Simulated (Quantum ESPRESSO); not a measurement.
Output of a Quantum ESPRESSO run (abridged):

```
     G-vector sticks info
     --------------------
     sticks:   dense  smooth     PW     G-vecs:    dense   smooth      PW
     Sum        2305    2305    641                82951    82951   12053

     bravais-lattice index     =            1
     lattice parameter (alat)  =       9.2198  a.u.
     unit-cell volume          =     783.7370 (a.u.)^3
     number of atoms/cell      =            8
     number of atomic types    =            2
     number of electrons       =        84.00
     number of Kohn-Sham states=           50
     kinetic-energy cutoff     =      85.0000  Ry
     charge density cutoff     =     340.0000  Ry
     scf convergence threshold =      1.0E-10
     mixing beta               =       0.4000
     number of iterations used =            8  plain     mixing
     Exchange-correlation= SLA  PW   NOGX NOGC
                           (   1   4   0   0   0   0   0)

     crystal axes: (cart. coord. in units of alat)
               a(1) = (   1.000000   0.000000   0.000000 )
               a(2) = (   0.000000   1.000000   0.000000 )
               a(3) = (   0.000000   0.000000   1.000000 )

     reciprocal axes: (cart. coord. in units 2 pi/alat)
               b(1) = (  1.000000  0.000000  0.000000 )
               b(2) = (  0.000000  1.000000  0.000000 )
               b(3) = (  0.000000  0.000000  1.000000 )

     ./Al.upf
     Pseudo is Norm-conserving + core correction, Zval =  3.0
     Using radial grid of 1854 points,  6 beta functions with:

     ./Pt.upf
     Pseudo is Norm-conserving + core correction, Zval = 18.0
     Using radial grid of 1340 points,  8 beta functions with:

     atomic species   valence    mass     pseudopotential
     Al                3.00    26.98150     Al( 1.00)
     Pt               18.00   195.08400     Pt( 1.00)

     12 Sym. Ops. (no inversion) found ( 9 have fractional translation)

   Cartesian axes

     site n.     atom                  positions (alat units)
         1        Al     tau(   1) = (   0.8440300   0.8440300   0.8440300  )
         2        Al     tau(   2) = (   0.6559700   0.1559700   0.3440300  )
         3        Al     tau(   3) = (   0.3440300   0.6559700   0.1559700  )
         4        Al     tau(   4) = (   0.1559700   0.3440300   0.6559700  )
         5        Pt     tau(   5) = (   0.1550600   0.1550600   0.1550600  )
         6        Pt     tau(   6) = (   0.3449400   0.8449400   0.6550600  )
         7        Pt     tau(   7) = (   0.6550600   0.3449400   0.8449400  )
         8        Pt     tau(   8) = (   0.8449400   0.6550600   0.3449400  )

     number of k points=    11  Methfessel-Paxton smearing, width (Ry)=  0.0200
                       cart. coord. in units 2pi/alat
        k(    1) = (   0.0000000   0.0000000   0.0000000), wk =   0.0160000
        k(    2) = (   0.0000000   0.0000000   0.2000000), wk =   0.0960000
        k(    3) = (   0.0000000   0.0000000   0.4000000), wk =   0.0960000
   [... 8 lines left out ...]

     Dense  grid:    82951 G-vectors     FFT dimensions: (  60,  60,  60)

     Initial potential from superposition of free atoms

     starting charge      83.9908, renormalised to      84.0000

     Self-consistent Calculation

     iteration #  1     ecut=    85.00 Ry     beta= 0.40
     Davidson diagonalization with overlap
     ethr =  1.00E-02,  avg # of iterations =  3.8

     Threshold (ethr) on eigenvalues was too large:
     Diagonalizing with lowered threshold

     Davidson diagonalization with overlap
     ethr =  7.52E-04,  avg # of iterations =  1.8

     total energy              =   -1064.85570474 Ry
     estimated scf accuracy    <       0.68503822 Ry

     iteration #  2     ecut=    85.00 Ry     beta= 0.40
     Davidson diagonalization with overlap
     ethr =  8.16E-04,  avg # of iterations =  2.1

     total energy              =   -1065.01991465 Ry
     estimated scf accuracy    <       0.12036565 Ry

     iteration #  3     ecut=    85.00 Ry     beta= 0.40
     Davidson diagonalization with overlap
     ethr =  1.43E-04,  avg # of iterations =  3.4

     total energy              =   -1065.03231296 Ry
     estimated scf accuracy    <       0.01247992 Ry

   [... 5 blocks of this kind left out ...]

     iteration #  9     ecut=    85.00 Ry     beta= 0.40
     Davidson diagonalization with overlap
     ethr =  1.12E-10,  avg # of iterations =  2.0

     total energy              =   -1065.03337786 Ry
     estimated scf accuracy    <          4.3E-10 Ry

     iteration # 10     ecut=    85.00 Ry     beta= 0.40
     Davidson diagonalization with overlap
     ethr =  5.10E-13,  avg # of iterations =  3.5

     End of self-consistent calculation

          k = 0.0000 0.0000 0.0000 ( 10395 PWs)   bands (ev):

   -82.3357 -82.3296 -82.3296 -82.3296 -36.4693 -36.4693 -36.4693 -36.4155
   -36.4155 -36.4155 -36.4120 -36.3661 -36.3661 -36.3420 -36.3420 -36.3420
     5.3388   9.6406   9.6406   9.6406  11.1156  11.1156  11.1156  11.5933
    11.5933  11.5933  11.9873  12.4604  12.4604  12.4718  12.4718  12.4718
    13.4484  13.4484  13.4484  14.4885  14.4885  14.8058  14.8058  14.8058
    16.3231  16.3231  16.3231  20.6900  20.6900  20.6900  20.8982  20.8982
    21.0715  21.6139

          k = 0.0000 0.0000 0.2000 ( 10363 PWs)   bands (ev):

   -82.3353 -82.3308 -82.3294 -82.3289 -36.4761 -36.4712 -36.4578 -36.4277
   -36.4214 -36.4151 -36.3975 -36.3645 -36.3611 -36.3457 -36.3452 -36.3416
     5.6316   9.0125   9.7071   9.8037  10.8325  10.9968  11.3218  11.4560
    11.5188  11.9250  11.9614  12.0951  12.2171  12.4727  12.6590  12.9964
    13.3122  13.4955  13.8445  14.2552  14.3259  14.3599  14.8279  15.2301
    15.9903  16.0816  17.7462  19.2131  19.6036  19.9020  19.9086  20.7762
    21.2286  21.6088

   [... 9 blocks of this kind left out ...]

     the Fermi energy is    16.5536 ev

!    total energy              =   -1065.03337786 Ry
     estimated scf accuracy    <          1.5E-11 Ry
     smearing contrib. (-TS)   =       0.00015865 Ry
     internal energy E=F+TS    =   -1065.03353651 Ry

     The total energy is F=E-TS. E is the sum of the following terms:
     one-electron contribution =    -405.02883001 Ry
     hartree contribution      =     242.80009691 Ry
     xc contribution           =    -198.77668512 Ry
     ewald contribution        =    -704.02811829 Ry

     convergence has been achieved in  10 iterations

     Forces acting on atoms (cartesian axes, Ry/au):

     atom    1 type  1   force =    -0.00054239   -0.00054239   -0.00054239
     atom    2 type  1   force =     0.00054239    0.00054239   -0.00054239
     atom    3 type  1   force =    -0.00054239    0.00054239    0.00054239
     atom    4 type  1   force =     0.00054239   -0.00054239    0.00054239
     atom    5 type  2   force =    -0.00068011   -0.00068011   -0.00068011
     atom    6 type  2   force =     0.00068011    0.00068011   -0.00068011
     atom    7 type  2   force =    -0.00068011    0.00068011    0.00068011
     atom    8 type  2   force =     0.00068011   -0.00068011    0.00068011

     Total force =     0.003013     Total SCF correction =     0.000006

          total   stress  (Ry/bohr**3)                   (kbar)     P=      -60.04
  -0.00040818   0.00000000   0.00000000          -60.04        0.00        0.00
   0.00000000  -0.00040818   0.00000000            0.00      -60.04        0.00
   0.00000000   0.00000000  -0.00040818            0.00        0.00      -60.04

   JOB DONE.
```

### Question
What input produced this log?

### Answer
Other spellings and defaults could give the same log, and not every line can be read from it. The input that was run (DFT, LDA (PW92), plane waves, PseudoDojo standard norm-conserving (LDA) pseudopotentials):

```fortran
&control
 calculation = 'scf',
 prefix = 'alpt',
 outdir = './work',
 pseudo_dir = './',
 tprnfor = .true.,
 tstress = .true.,
/
&system
 ibrav = 1,
 celldm(1) = 9.2198414812,
 nat = 8,
 ntyp = 2,
 ecutwfc = 85,
 occupations = 'smearing',
 smearing = 'methfessel-paxton',
 degauss = 0.019992,
/
&electrons
 conv_thr = 1.0d-10,
 mixing_beta = 0.4,
/
ATOMIC_SPECIES
Al    26.9815  Al.upf
Pt   195.0840  Pt.upf
ATOMIC_POSITIONS angstrom
Al    4.1179632879    4.1179632879    4.1179632879
Al    3.2004317121    0.7609667121    1.6784982879
Al    1.6784982879    3.2004317121    0.7609667121
Al    0.7609667121    1.6784982879    3.2004317121
Pt    0.7565268858    0.7565268858    0.7565268858
Pt    1.6829381142    4.1224031142    3.1959918858
Pt    3.1959918858    1.6829381142    4.1224031142
Pt    4.1224031142    3.1959918858    1.6829381142
K_POINTS automatic
5 5 5  0 0 0
```

The starting cell comes from a database of computed structures (which also holds hypothetical and non-ambient phases and stackings), without a prior relaxation at this level. Spin polarisation is off. With a pressure of about -6 GPa the cell is away from its equilibrium volume at this level.
